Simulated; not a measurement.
**What x(Se) = 0.625, 12 atoms, P3m1 does to TiS2**

Consider TiS$_{2}$ in the CdI2 type structure (space group P-3m1, No. 164; a = 3.410 Å, c = 5.741 Å; layered, stacked along the Cartesian z axis).

The other end (x = 1) is TiSe2 in the CdI2 type structure (space group P-3m1, No. 164; layered, stacked along the Cartesian z axis): 22.02 Å³/atom, gap zero.

Perturbation: Se replaces 62.5 % of the S, ordered in a cell of 12 atoms (starting symmetry P3m1) and fully relaxed.

Computed with r2SCAN+rVV10, PAW, 500 eV (no spin-orbit coupling). k-mesh 15×15×2 (Γ-centred); smearing 0.05 eV (Fermi–Dirac), for the changed cell.

| quantity | base | changed | shift |
|---|---|---|---|
| volume per atom | 19.27 Å³ | 20.98 Å³ | +1.71 Å³ |
| density | 3.22 g/cm³ | 4.50 g/cm³ | +1.285 g/cm³ |
| band gap | 0.13 eV | zero | – |
| mixing energy (to 0.01 eV only: unlike meshes or grids) | – | 0.00 eV/atom | – |
| deviation of the volume from the linear (Vegard-type) interpolation | – | -0.1 % | – |
| mean first-shell distances | – | S–Ti 2.431 Å (end compound 2.419 Å), Se–Ti 2.543 Å (end compound 2.549 Å) | – |

Final structure:

```yaml
crystal:
  lattice:
    - [3.48882, 0.00000, 0.00000]
    - [-1.74441, 3.02141, 0.00000]
    - [0.00000, 0.00000, 23.87893]
  atoms:
    - { symbol: Ti, position: [0.00000, 0.00000, 0.00309] }
    - { symbol: Ti, position: [0.00000, 0.00000, 0.74586] }
    - { symbol: Ti, position: [0.00000, 0.00000, 0.49843] }
    - { symbol: Ti, position: [0.00000, 0.00000, 0.24899] }
    - { symbol: Se, position: [0.66667, 0.33333, 0.93842] }
    - { symbol: Se, position: [0.66667, 0.33333, 0.68129] }
    - { symbol: S, position: [0.66667, 0.33333, 0.44087] }
    - { symbol: S, position: [0.66667, 0.33333, 0.19324] }
    - { symbol: Se, position: [0.33333, 0.66667, 0.81063] }
    - { symbol: S, position: [0.33333, 0.66667, 0.55614] }
    - { symbol: Se, position: [0.33333, 0.66667, 0.31527] }
    - { symbol: Se, position: [0.33333, 0.66667, 0.06776] }
```

Cost of the whole job for the changed cell (relaxation, final SCF and bands): about 30 core-minutes (a rough figure).

These are small ordered cells, not random alloys; other orderings at the same x differ. Whether these cells are dynamically stable was not tested. All final runs are without spin polarisation. A zero or small gap of Ti4Se5S3, TiS2 and TiSe2 can be the functional's error rather than a property of the material.
